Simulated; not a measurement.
# What two layers a cell, second turned by 180° and shifted by [2/3, 2/3], start P6_3/mmc does to GaS

The parent structure is GaS in the beta-GaS type structure (space group P6_3/mmc, No. 194; a = 3.5344 Å, c = 15.0413 Å).

It is then changed as follows: the layers are restacked (two layers a cell, second turned by 180° and shifted by [2/3, 2/3], start P6_3/mmc, shifts in units of two in-plane vectors at an acute angle, so that Ga lies above Ga of the next layer, where the parent has Ga above S) and relaxed.

The values are results of an electronic-structure code, PBEsol-D3(BJ), PAW, cutoff 420 eV, no spin-orbit coupling, not measurements. Settings: 11×11×3 k-points, 0.05 eV Fermi–Dirac smearing.

| quantity | base | changed | shift |
|---|---|---|---|
| volume per atom | 20.34 Å³ | 20.19 Å³ | -0.15 Å³ |
| lattice parameter a | 3.534 Å | 3.540 Å | +0.005 Å |
| shortest interatomic distance | 2.314 Å | 2.315 Å | +0.001 Å |
| energy relative to the base (σ→0) | 0 meV/atom | 0 meV/atom | 0 meV/atom |
| band gap | 1.29 eV | 1.24 eV | -0.05 eV |
| gap character (in this cell's own zone, which can be folded) | indirect, Γ → M | indirect, Γ → L | – |
| width of the top valence band | 2.16 eV | 2.41 eV | +0.24 eV |
| gap between layers | – | 2.85 Å | – |

Gaps are read on the SCF mesh and a high-symmetry path. Relaxations keep the symmetry of their start, so a distortion to a lower symmetry or another phase is not found.
